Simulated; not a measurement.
NH2 on the 1x1 (110) surface of 3C silicon carbide (cut with top plane C + Si), one in a 2x2 cell, energies for each (54.3 Å²). Energies are against NH3(g) − ½ H2(g), without zero-point or thermal terms; each row is named by its start. No converged result for: 2 more starts.

Host crystal: 3C silicon carbide, with a band gap (PBE, scalar-relativistic without spin-orbit coupling).

Method: PBE (plane waves to 420 eV, PAW).

Slab: 51 atoms, 7.7 Å thick at the start under the adsorbate (thin: gaps and levels are the slab's own); k 3x3x1, smearing 0.01 eV, dipole-corrected; 24 atoms held, the rest relaxed; each run with such symmetry as its start has; spin-polarised, no spin-orbit, no U, no dispersion correction.

A negative adsorption energy means that the adsorbate is more stable on the surface than in its reference. Starts that drift may end in the same place. Heights count from the host atoms within 0.3 Å of the top one. Moments of ungapped slabs depend on the mesh.

```csv
starting site,E_ads (eV),height (Å),nearest host atom (Å),bonded to,change of the vacuum step (eV),lateral drift (Å),moment (μB)
top C,-0.19,1.09,C 1.46,C,-1.51,1.0,0.0
top Si,-0.54,1.65,Si 1.72,Si,-0.11,1.0,1.0
over Si at depth 1.5 Å,-0.19,1.09,C 1.46,C,-1.51,0.1,0.1
over C at depth 1.5 Å,-0.54,1.65,Si 1.72,Si,-0.09,0.4,1.0
hollow beside Si,-0.54,1.65,Si 1.72,Si,-0.10,1.8,1.0
```
